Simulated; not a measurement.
zinc blende CdSe, (001) cell, strained to CdSe -3.0% (CdSe held in this type, which need not be the stable form; held in plane at the lattice of CdSe strained by -3 %): strain -2.99 and -2.99 % in plane, +4.01 % along the normal after relaxing.

```
CELL_PARAMETERS angstrom
      4.25021     0.00000     0.00000
      0.00000     4.25021     0.00000
      0.00000     0.00000     6.44451
ATOMIC_POSITIONS crystal
  Cd 0.00000 0.00000 0.00000
  Se 0.50000 0.00000 0.25000
  Cd 0.50000 0.50000 0.50000
  Se 0.00000 0.50000 0.75000
```

Methods: PBE (plane waves to 420 eV, PAW); r2SCAN (plane waves to 500 eV, PAW); PBE with spin-orbit coupling (plane waves to 420 eV, PAW); HSE06 (plane waves to 420 eV, PAW); HSE06 with spin-orbit coupling (plane waves to 420 eV, PAW). Geometries and values that name no level are of the first. Values not marked SOC have no spin–orbit coupling; PBE gaps are too small against experiment. Its k-point mesh 7×7×5, Fermi–Dirac width 0.01 eV. HSE06 ran on meshes of its own (5×5×3, 4×4×3); its edges and gaps are taken over the mesh and over extra points off it, mostly where PBE has its edges.

All levels ran on one geometry.

| level | mesh | gap (eV) | valence edge over the mean potential (eV) | conduction edge (eV) |
|---|---|---|---|---|
| PBE | 7×7×5 | 0.45 | 0.57 | 1.02 |
| r2SCAN | 7×7×5 | 0.93 | 0.28 | 1.20 |
| HSE06 | 5×5×3 | 1.37 | 0.00 | 1.37 |
| PBE+SOC | 7×7×5 | 0.33 | 0.69 | 1.02 |
| HSE06+SOC | 4×4×3 | 1.24 | 0.14 | 1.38 |
